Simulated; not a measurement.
Given:

```
CaO
1.0
    0.00691     2.38356     2.38356
    2.38356     0.00691     2.38356
    2.39047     2.39047     0.00000
Ca O
1 1
Direct
  0.00000   0.00000   0.00000
  0.50000   0.50000   0.50000
```

No spin polarisation.

Computed with PBEsol, without spin-orbit coupling. Γ-centred 12×12×12 mesh, Fermi–Dirac width 0.05 eV.

Task: Predict the electron mass, smallest direct gap and gap character.

Result: 
- Electron mass: 1.4 mₑ along k, 0.42 mₑ across (at X)
- Smallest direct gap: 3.90 eV
- Gap character: indirect, Γ → X

The cells carry an imposed strain or load. Effective masses come from finite differences of ±0.01 Å⁻¹. Along k means along the line from Γ to the band edge. No phonon test of stability was made. The cell was made from CaO in the rock salt structure (space group Fm-3m, No. 225) by this change: tensor shear ε_xy = +0.29 %.
